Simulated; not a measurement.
**Effect of uniaxial stress, 0.5 GPa tension along x on YN**

Take YN in the rock salt structure (space group Fm-3m, No. 225; a = 4.906 Å) as the base. Axes: x, y, z lie along the cube axes.

Now apply this change: uniaxial stress, 0.5 GPa tension along x; all other stress components relax to zero.

Computed with PBE, no spin-orbit coupling, earlier PAW set. Settings: 12×12×12 k-points, 0.05 eV Fermi–Dirac smearing.

The volume per atom hardly moves (from 14.76 Å³ to 14.78 Å³) and the space group goes from Fm-3m (No. 225) to I4/mmm (No. 139). The shortest interatomic distance is nearly the same (from 2.453 Å to 2.452 Å) and the energy is nearly the same. The band gap is still 0.21 eV and the gap character is indirect, Γ → X. The smallest direct gap hardly moves (from 0.61 eV to 0.60 eV) and the electron mass at X stays at 1.3 mₑ along k, 0.11 mₑ across. The valence-band top at Γ (three highest levels, from the VBM) becomes 0.00, 0.00, -0.01 eV (base: 0.00, 0.00, 0.00 eV) and the valley order (the lowest conduction-band minima on the path, energy above the VBM, named in the base's zone) changes from X along ⟨100⟩ 0.21 eV to X along [010] 0.21 eV; X along [100] 0.21 eV. The strain response (xx, yy, zz) is (+0.18, −0.04, −0.04) %.

Final structure:

```xyz
2
Lattice="0.0000 2.4521 2.4521 2.4574 0.0000 2.4521 2.4574 2.4521 0.0000" Properties=species:S:1:pos:R:3 pbc="T T T"
N      0.0000     0.0000     0.0000
Y      2.4574     2.4521     2.4521
```

Effective masses come from finite differences of ±0.01 Å⁻¹. Along k means along the line from Γ to the band edge. Beyond what the load breaks, stability against distortions was not tested. A zero or small gap of YN can be the functional's error rather than a property of the material. k-point labels follow each cell's own Brillouin zone.
